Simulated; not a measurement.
Consider a (001) superlattice of 6 double layers of GaP and 6 of ZnS (both in the zinc blende type), in-plane lattice that of GaP; at each interface one plane holds the two anions half and half, in a 1x2 pattern; the cell holds S12P12Ga12Zn12.

Calculation: PBE (plane waves to 420 eV, PAW). Scalar-relativistic, without spin–orbit coupling; PBE gaps are too small against experiment. Its k-point mesh 6×3×1, Fermi–Dirac width 0.01 eV.

### Question
Predict its period and gap.

### Answer
| Item | Result |
|---|---|
| period | 32.67 Å |
| in-plane lattice vector | 3.894 Å |
| PBE gap of the superlattice over the mesh and listed points off it | 1.03 eV |
